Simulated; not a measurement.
Consider the following.

```xyz
8
Lattice="-2.6674 2.7499 5.4224 2.6674 -2.7499 5.4224 2.6674 2.7499 -5.4224" Properties=species:S:1:pos:R:3 pbc="T T T"
Zn     0.0000     0.0000    -0.0071
Zn     0.0000     2.7499     2.7183
Ge     0.0000     0.0000     5.4272
Ge     2.6674     0.0000     2.7064
P      1.3298     1.3750     6.7780
P      1.3337    -1.3547     4.0668
P      1.3376     1.3750     1.3556
P      1.3337     4.1046    -1.3556
```

No spin polarisation.

Computed with PBE/PAW, no spin-orbit coupling. Settings: 9×9×9 k-points, 0.05 eV Fermi–Dirac smearing.

Task: Predict the pressure and space group.

Result: The pressure (mean of the normal stresses, compression positive) comes out as 2.41 GPa. The space group is I2_12_12_1 (No. 24).

The cells carry an imposed strain or load. Whether these cells are dynamically stable was not tested. The cell was made from ZnGeP2 in the chalcopyrite structure (space group I-42d, No. 122) by this change: uniaxial strain ε_xx = −3.00 %.
